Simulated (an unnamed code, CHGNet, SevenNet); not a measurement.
# ZrO2 (P4₂/nmc, No. 137; high-temperature phase): properties by level of theory

```csv
level (code),equilibrium lattice constant a (Å),c axis length (Å)
CHGNet 0.3.0 (CHGNet),3.645,___
SevenNet-0 (SevenNet),3.643,5.311
LDA (unnamed code),___,___
PBEsol (unnamed code),3.584,___
r²SCAN-D4 (unnamed code),3.595,___
```

**Question.** Complete the blanks.

**Answer.** 
- CHGNet 0.3.0 (CHGNet), c axis length (Å): 5.286
- LDA (unnamed code), equilibrium lattice constant a (Å): 3.557
- LDA (unnamed code), c axis length (Å): 5.112
- PBEsol (unnamed code), c axis length (Å): 5.178
- r²SCAN-D4 (unnamed code), c axis length (Å): 5.212

The unnamed code's density-functional and Hartree–Fock values are scalar-relativistic unless marked +SOC, with PAW data made under PBE.
